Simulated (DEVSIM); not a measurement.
System: TiN/Si3N4/n-Si capacitor, at 300 K.

| layer (left to right) | material | thickness (nm) | Nd (cm⁻³) |
|---|---|---|---|
| 1 | Si3N4 | 7.10 | - |
| 2 | Si | 830 | 4.8e17 |

Metal gate on the left, work function 4.7 eV. Fixed charge at the semiconductor interface 0 cm⁻² (in units of +e); interface traps 1.4e10 cm⁻² eV⁻¹, uniform in energy, neutral level at 0.3 of the gap above the valence band.

The device is made up for the run: typed textbook-type constants, with dimensions and the other settings drawn at random. Values at 300 K; Nc and Nv go as T^1.5, mobilities as T to minus their exponent, the gap by Varshni's rule with the affinity fixed.

| parameter | Si3N4 | Si |
|---|---|---|
| gap (eV) | 5.1 | 1.124 |
| affinity (eV) | 2.1 | 4.05 |
| permittivity | 7.5 | 11.7 |
| Nc (cm⁻³) | - | 2.86e19 |
| Nv (cm⁻³) | - | 3.1e19 |
| Varshni α (eV/K) | - | 0.000473 |
| Varshni β (K) | - | 636 |

DEVSIM, 1D Poisson equation in equilibrium, Boltzmann statistics, complete ionisation; no quantum confinement or tunnelling. Metal contacts follow the ideal Schottky-Mott rule: no Fermi-level pinning, no interface dipoles.

The temperature was swept, all else fixed.

| temperature (K) | flat-band voltage (V) | minimum of the low-frequency capacitance (μF/cm²) | threshold voltage (band bending 2φF) (V) |
|---|---|---|---|
| 250 | 0.57 | 0.179 | -0.82 |
| 300 | 0.55 | … | … |
| 350 | 0.52 | 0.196 | -0.72 |
| 400 | 0.50 | 0.205 | -0.67 |
| 450 | 0.47 | 0.218 | -0.61 |
| 500 | 0.44 | 0.232 | -0.55 |

Question: Fill in the missing entries.

Answer: 
- 300, minimum of the low-frequency capacitance (μF/cm²): 0.187
- 300, threshold voltage (band bending 2φF) (V): -0.77
